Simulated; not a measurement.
Base system: NbN in the rock salt structure (space group Fm-3m, No. 225; a = 4.422 Å; relaxed with 0.1 eV smearing). Axes: x, y, z lie along the cube axes.

(Cell as relaxed with PBE.)

Levels (PAW, earlier PAW set): PBE (420 eV, spin-orbit coupling left out); r2SCAN (500 eV, without spin-orbit coupling).

Each level relaxes its own structure.

```csv
base,PBE,r2SCAN
volume per atom,10.81 Å³,10.74 Å³
lattice parameter a,4.422 Å,4.412 Å
band gap,zero,zero
```

Now apply this change: uniaxial strain ε_yy = +1.13 %, all other strain components held at zero, atoms relaxed at fixed cell.

| quantity | PBE | r2SCAN |
|---|---|---|
| shortest interatomic distance | 2.211 Å | [?] |
| pressure (mean of the normal stresses, compression positive) | -3.3 GPa | [?] |
| energy relative to the base (free energy F) | +2.6 meV/atom | [?] |

Q: Given the PBE results, estimate those of r2SCAN.

A: 
- shortest interatomic distance, r2SCAN: 2.206 Å
- pressure (mean of the normal stresses, compression positive), r2SCAN: -3.4 GPa
- energy relative to the base (free energy F), r2SCAN: +2.8 meV/atom

PBE's shortest interatomic distance lies 0.005 Å above r2SCAN's (0.2 %); PBE's pressure lies 0.17 GPa above r2SCAN's. Neither level is exact; r2SCAN is the comparison here, not a measurement.

No phonon test of stability was made. The final runs are not spin-polarised.
